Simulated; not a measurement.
Take BN (space group P6_3/mmc, No. 194; layered, stacked along the Cartesian z axis) as the base.

```yaml
crystal:
  lattice:
    - [2.50644, 0.00000, 0.00000]
    - [-1.25322, 2.17064, 0.00000]
    - [0.00000, 0.00000, 6.61468]
  atoms:
    - { symbol: B, position: [0.66667, 0.33333, 0.75000] }
    - { symbol: B, position: [0.33333, 0.66667, 0.25000] }
    - { symbol: N, position: [0.33333, 0.66667, 0.75000] }
    - { symbol: N, position: [0.66667, 0.33333, 0.25000] }
```

Cartesian axes are those of the cell as printed.

Calculations: Kohn–Sham DFT with the PBE-D3(BJ) functional, run with PAW and 420 eV plane waves, no spin-orbit coupling.

Strains are applied to the cell and any free atomic positions relax.

One change was made to it. Results:

```csv
quantity,base,after
band gap,4.24 eV,4.22 eV
energy relative to the base (free energy F),0 meV/atom,+3.6 meV/atom
```

**Question.** Which of these changes matches the shifts?
(A) uniaxial strain ε_xx = −3.00 %
(B) uniaxial strain ε_xx = −0.60 %
(C) uniaxial strain ε_xx = −2.40 %
(D) uniaxial strain ε_xx = −1.20 %
(E) uniaxial strain ε_xx = −1.80 %

**Answer.** D, uniaxial strain ε_xx = −1.20 %. For comparison, the energy relative to the base in the other runs: uniaxial strain ε_xx = −0.60 % gives +0.9 meV/atom; uniaxial strain ε_xx = −2.40 % gives +15 meV/atom; uniaxial strain ε_xx = −3.00 % gives +23 meV/atom; uniaxial strain ε_xx = −1.80 % gives +8.3 meV/atom.

Whether these cells are dynamically stable was not tested.
